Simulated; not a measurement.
# Al₂O₃ (C2/m, No. 12, 10 atoms in the cell; start mp-7048; another space group than a measured phase of this formula)

Calculation: PBE-D3(BJ) (plane waves, PAW).

Run with plane-wave cutoff 500 eV, 14×14×8 k mesh (along the axes of the cell as run), Fermi–Dirac smearing 0.05 eV, scalar-relativistic PAW data made under PBE.

Cell (relaxed at this level):

```
Al2O3
1.0
    5.91735    -1.46165     0.00061
    5.91735     1.46165     0.00061
   -1.36872     0.00000     5.47509
Al O
4 6
Direct
  0.90929   0.90929   0.20388
  0.09071   0.09071   0.79612
  0.65811   0.65811   0.31680
  0.34189   0.34189   0.68320
  0.83812   0.83812   0.89098
  0.16188   0.16188   0.10902
  0.50490   0.50490   0.74340
  0.49510   0.49510   0.25660
  0.17317   0.17317   0.56610
  0.82683   0.82683   0.43390
```

| Item | Value |
|---|---|
| band gap | 4.63 eV (on the SCF k mesh) |

Note: the relaxation could not lower the start's symmetry, so the cell can be a saddle point above a distorted one.

Computed values are for the static lattice.

Computing time: very roughly 13 core-minutes.

A start named mp-… is a Materials Project structure, which need not be a measured phase.
